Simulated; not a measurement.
Start of a relaxation of Ir-slab on HfN(111), Hf-ended-slab (a run towards one local minimum of the spacing) (with Hf of the lower layer towards Ir of the upper; layers strained to one cell):

```yaml
crystal:
  lattice:
    - [5.49537, 0.00000, 0.00000]
    - [-2.74769, 4.75913, 0.00000]
    - [0.00000, 0.00000, 35.17000]
  atoms:
    - { symbol: Hf, position: [0.33333, 0.33333, 0.25590] }
    - { symbol: Hf, position: [0.66667, 0.00000, 0.25590] }
    - { symbol: Hf, position: [0.00000, 0.66667, 0.25590] }
    - { symbol: N, position: [0.33333, 0.00000, 0.29300] }
    - { symbol: N, position: [0.66667, 0.66667, 0.29300] }
    - { symbol: N, position: [0.00000, 0.33333, 0.29300] }
    - { symbol: Hf, position: [0.00000, 0.00000, 0.33010] }
    - { symbol: Hf, position: [0.33333, 0.66667, 0.33010] }
    - { symbol: Hf, position: [0.66667, 0.33333, 0.33010] }
    - { symbol: N, position: [0.33333, 0.33333, 0.36720] }
    - { symbol: N, position: [0.66667, 0.00000, 0.36720] }
    - { symbol: N, position: [0.00000, 0.66667, 0.36720] }
    - { symbol: Hf, position: [0.33333, 0.00000, 0.40430] }
    - { symbol: Hf, position: [0.66667, 0.66667, 0.40430] }
    - { symbol: Hf, position: [0.00000, 0.33333, 0.40430] }
    - { symbol: N, position: [0.00000, 0.00000, 0.44140] }
    - { symbol: N, position: [0.33333, 0.66667, 0.44140] }
    - { symbol: N, position: [0.66667, 0.33333, 0.44140] }
    - { symbol: Hf, position: [0.33333, 0.33333, 0.47850] }
    - { symbol: Hf, position: [0.66667, 0.00000, 0.47850] }
    - { symbol: Hf, position: [0.00000, 0.66667, 0.47850] }
    - { symbol: Ir, position: [0.16667, 0.33333, 0.55499] }
    - { symbol: Ir, position: [0.16667, 0.83333, 0.55499] }
    - { symbol: Ir, position: [0.66667, 0.33333, 0.55499] }
    - { symbol: Ir, position: [0.66667, 0.83333, 0.55499] }
    - { symbol: Ir, position: [0.33333, 0.66667, 0.61803] }
    - { symbol: Ir, position: [0.33333, 0.16667, 0.61803] }
    - { symbol: Ir, position: [0.83333, 0.66667, 0.61803] }
    - { symbol: Ir, position: [0.83333, 0.16667, 0.61803] }
    - { symbol: Ir, position: [0.50000, 0.50000, 0.68106] }
    - { symbol: Ir, position: [0.50000, 0.00000, 0.68106] }
    - { symbol: Ir, position: [0.00000, 0.50000, 0.68106] }
    - { symbol: Ir, position: [0.00000, 0.00000, 0.68106] }
    - { symbol: Ir, position: [0.16667, 0.33333, 0.74410] }
    - { symbol: Ir, position: [0.16667, 0.83333, 0.74410] }
    - { symbol: Ir, position: [0.66667, 0.33333, 0.74410] }
    - { symbol: Ir, position: [0.66667, 0.83333, 0.74410] }
```

Computed with PBE+D3(BJ) (plane waves to 420 eV, PAW). No spin–orbit coupling. Its k-point mesh 7×7×1, Fermi–Dirac width 0.05 eV. A dipole correction is on.

Held fixed: the whole cell; x and y of atoms 30, 31, 32, 33, 34, 35, 36, 37 are held; free forces relaxed under 0.02 eV/Å.

Problem. What does it relax into, and how much energy is released?

Solution. The energy falls by 1.797 eV, and the end has space group P3, which the start had and the run cannot lower; the largest move of an atom within the cell is 0.271 Å (Ir37).

```yaml
crystal:
  lattice:
    - [5.49537, 0.00000, 0.00000]
    - [-2.74769, 4.75913, 0.00000]
    - [0.00000, 0.00000, 35.17000]
  atoms:
    - { symbol: Hf, position: [0.33313, 0.33330, 0.26077] }
    - { symbol: Hf, position: [0.66670, 0.99983, 0.26077] }
    - { symbol: Hf, position: [0.00017, 0.66687, 0.26077] }
    - { symbol: N, position: [0.33327, 0.99993, 0.29792] }
    - { symbol: N, position: [0.66665, 0.66673, 0.29792] }
    - { symbol: N, position: [0.00007, 0.33335, 0.29792] }
    - { symbol: Hf, position: [0.00000, 0.00000, 0.33349] }
    - { symbol: Hf, position: [0.33333, 0.66667, 0.33349] }
    - { symbol: Hf, position: [0.66667, 0.33333, 0.33356] }
    - { symbol: N, position: [0.33407, 0.33340, 0.37190] }
    - { symbol: N, position: [0.66660, 0.00067, 0.37190] }
    - { symbol: N, position: [0.99933, 0.66593, 0.37190] }
    - { symbol: Hf, position: [0.33174, 0.99873, 0.41041] }
    - { symbol: Hf, position: [0.66699, 0.66826, 0.41041] }
    - { symbol: Hf, position: [0.00127, 0.33301, 0.41041] }
    - { symbol: N, position: [0.00000, 0.00000, 0.44686] }
    - { symbol: N, position: [0.33333, 0.66667, 0.44696] }
    - { symbol: N, position: [0.66667, 0.33333, 0.44452] }
    - { symbol: Hf, position: [0.34219, 0.33262, 0.48353] }
    - { symbol: Hf, position: [0.66738, 0.00957, 0.48353] }
    - { symbol: Hf, position: [0.99043, 0.65781, 0.48353] }
    - { symbol: Ir, position: [0.14789, 0.33596, 0.54928] }
    - { symbol: Ir, position: [0.18808, 0.85211, 0.54928] }
    - { symbol: Ir, position: [0.66667, 0.33333, 0.54762] }
    - { symbol: Ir, position: [0.66404, 0.81192, 0.54928] }
    - { symbol: Ir, position: [0.33333, 0.66667, 0.61270] }
    - { symbol: Ir, position: [0.33379, 0.17542, 0.61280] }
    - { symbol: Ir, position: [0.84164, 0.66621, 0.61280] }
    - { symbol: Ir, position: [0.82458, 0.15836, 0.61280] }
    - { symbol: Ir, position: [0.50000, 0.50000, 0.67485] }
    - { symbol: Ir, position: [0.50000, 0.00000, 0.67485] }
    - { symbol: Ir, position: [0.00000, 0.50000, 0.67485] }
    - { symbol: Ir, position: [0.00000, 0.00000, 0.67470] }
    - { symbol: Ir, position: [0.16667, 0.33333, 0.73638] }
    - { symbol: Ir, position: [0.16667, 0.83333, 0.73638] }
    - { symbol: Ir, position: [0.66667, 0.33333, 0.73649] }
    - { symbol: Ir, position: [0.66667, 0.83333, 0.73638] }
```
